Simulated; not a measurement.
The parent structure is Gd in the hcp (Mg type) structure (space group P6_3/mmc, No. 194; a = 3.648 Å, c = 5.835 Å; ferromagnetic). Axes: x lies along a and z along c of the hexagonal cell.

(Cell as relaxed with PBE.)

Levels (PAW): PBE (420 eV, without spin-orbit coupling); r2SCAN (500 eV, spin-orbit coupling left out).

Each level relaxes its own structure.

| base | PBE | r2SCAN |
|---|---|---|
| volume per atom | 33.63 Å³ | 33.89 Å³ |
| lattice parameter a | 3.648 Å | 3.639 Å |
| band gap | zero | zero |
| largest site moment | 7.37 μB | 7.59 μB |

Modification: a free-standing slab of 1 layer (1 atom, 1 a layer) is cut normal to the z axis, with 15 Å of vacuum and the in-plane cell held at bulk; forces were under the threshold from the start, so the atoms kept their bulk positions.

| quantity | PBE | r2SCAN |
|---|---|---|
| largest site moment | 7.41 μB | (withheld) |
| band gap | zero | (withheld) |
| magnetic state | ferromagnetic | (withheld) |

Task: What does r2SCAN give?

Result: 
- largest site moment, r2SCAN: 8.26 μB
- band gap, r2SCAN: zero
- magnetic state, r2SCAN: ferromagnetic

PBE's largest site moment lies 0.85 μB below r2SCAN's; the two agree on the band gap and magnetic state. Neither level is exact; r2SCAN is the comparison here, not a measurement.

The magnetic state is the one reached from the starting moments; the real material's order can differ, and small cells can't hold many antiferromagnetic ones. The state of the 4f shell was not checked for lower solutions. Stability against distortions was not tested.
